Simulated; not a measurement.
# A computed series for SnTe: pressure series

The parent structure is SnTe in the rock salt structure (space group Fm-3m, No. 225; a = 6.370 Å).

Cell and atoms are relaxed at each pressure.

Method: r2SCAN, spin-orbit coupling left out.

Notes on the quantities. enthalpy: H = E + PV relative to the base's energy.

```csv
change,band gap,lattice parameter a,enthalpy
base,0.13 eV,6.370 Å,–
pressure −2 GPa,0.28 eV,6.479 Å,-0.41 eV/atom
pressure −1 GPa,0.20 eV,6.421 Å,-0.20 eV/atom
pressure 0.9 GPa,0.07 eV,6.329 Å,+0.18 eV/atom
pressure 2.1 GPa,zero,6.278 Å,+0.41 eV/atom
pressure 9 GPa,zero,6.063 Å,+1.67 eV/atom
pressure 15 GPa,zero,5.931 Å,+2.68 eV/atom
pressure 22.5 GPa,zero,5.801 Å,+3.86 eV/atom
pressure 30 GPa,zero,5.701 Å,+4.98 eV/atom
```

Spin-orbit coupling, missing from these runs, matters here: in real rock salt SnTe the band edges at L are inverted, so the gap's trend with pressure near the base can be the reverse of the one in the table. Load acts through the strain it causes; cell and atoms are relaxed under it. Whether these cells are dynamically stable was not tested. No other phases were tried under pressure: every row keeps the rock salt structure, which real SnTe leaves under compression, so the rows at high pressure describe a hypothetical phase. All final runs are without spin polarisation. The zero or small gap of SnTe may open or grow at a better level of theory.
